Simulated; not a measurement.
**ZrO2: pressure series**

Take ZrO2 in the fluorite structure (space group Fm-3m, No. 225; a = 5.116 Å) as the base.

Cell and atoms are relaxed at each pressure.

Calculations: plane-wave PAW DFT at the PBE level (unnamed code 420 eV), spin-orbit coupling left out, earlier PAW set.

```csv
case,width of the top valence band,band gap,volume per atom
base,1.63 eV,3.32 eV,11.16 Å³
pressure −2 GPa,1.62 eV,3.30 eV,11.25 Å³
pressure −1 GPa,1.62 eV,3.31 eV,11.21 Å³
pressure 0.9 GPa,1.63 eV,3.33 eV,11.12 Å³
pressure 2.1 GPa,1.63 eV,3.34 eV,?
pressure 4.5 GPa,1.64 eV,3.37 eV,10.96 Å³
pressure 9 GPa,1.66 eV,3.42 eV,10.77 Å³
pressure 15 GPa,1.67 eV,3.48 eV,10.55 Å³
pressure 22.5 GPa,1.69 eV,3.54 eV,?
pressure 30 GPa,1.70 eV,3.60 eV,10.07 Å³
```

Task: Complete the table.

Result: 
- pressure 2.1 GPa, volume per atom: 11.06 Å³
- pressure 22.5 GPa, volume per atom: 10.29 Å³

Load acts through the strain it causes; cell and atoms are relaxed under it. Stability against distortions was not tested. No other phases were tried under pressure. This is not the structure that ZrO2 has at room temperature and ambient pressure.
